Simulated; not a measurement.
Start from Li3Bi (space group Fm-3m, No. 225; a = 6.6526 Å; a cell from a computed database, its experimental status unchecked).

Now apply this change: the cell is scaled by 1.0189 in all directions, atoms relaxed at fixed cell.

Levels (PAW): PBEsol (420 eV, no SOC); r2SCAN (500 eV, spin-orbit coupling left out).

The geometry is relaxed with PBEsol.

| Quantity | Result |
|---|---|
| PBEsol smallest direct gap | 0.83 eV |
| PBEsol pressure | -1.50 GPa |
| PBEsol lowest conduction level above the VBM at special points | X 0.38 eV; Γ 0.82 eV; U 1.16 eV; K 1.16 eV |

### Question
What does r2SCAN give at this geometry for the smallest direct gap, pressure and lowest conduction level above the VBM at special points?

### Answer
The smallest direct gap increases by 0.56 eV to 1.39 eV; the pressure grows by 0.55 GPa (-1.50 GPa → -0.95 GPa); the lowest conduction level above the VBM at special points changes from X 0.38 eV; Γ 0.82 eV; U 1.16 eV; K 1.16 eV to X 0.75 eV; Γ 1.38 eV; U 1.57 eV; K 1.57 eV.

Single points use the geometry relaxed with PBEsol. Their cutoffs differ, which shifts pressures a little. Spin-orbit coupling, missing from the scalar runs, can matter with Bi. The cells carry an imposed strain or load. Whether these cells are dynamically stable was not tested.
